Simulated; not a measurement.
For Sc (P6₂22, No. 180, 6 atoms in the cell, which is the primitive cell doubled along c, so that c below is twice the true period; start mp-601273; another form than the element's usual one), LDA (plane waves, PAW) gives:

| Quantity | Value |
|---|---|
| equilibrium lattice constant a | 3.145 Å |
| lattice parameter c | 15.724 Å |
| bulk modulus B0 | 56.4 GPa |
| cohesive energy | 4.77 eV/atom |

Q: What does r²SCAN (plane waves, PAW) give for the same quantities?

A: 
- lattice constant a: 3.262 Å (increases by 3.7 %)
- lattice parameter c: 16.289 Å (grows by 3.6 %)
- bulk modulus: 52.1 GPa (shrinks by 7.6 %)
- cohesive energy: 3.85 eV/atom (shrinks by 0.92 eV/atom)

Changes are worked out from the printed values.

Unless a cell is named, each level is at its own relaxed cell (LDA 22.45, r²SCAN 25.02 Å³/atom).

The crystal itself was run without spin with LDA, r²SCAN; a magnetic state was not tried in these runs.

Caveats: the bulk modulus is −V dP/dV from two relaxed cells at ±2 % in volume (LDA, r²SCAN); the relaxation could not lower the start's symmetry, so the cell can be a saddle point above a distorted one (LDA, r²SCAN). The program's density-functional and Hartree–Fock values are scalar-relativistic unless marked +SOC, with PAW data made under PBE.

A start named mp-… is a Materials Project structure, which need not be a measured phase.
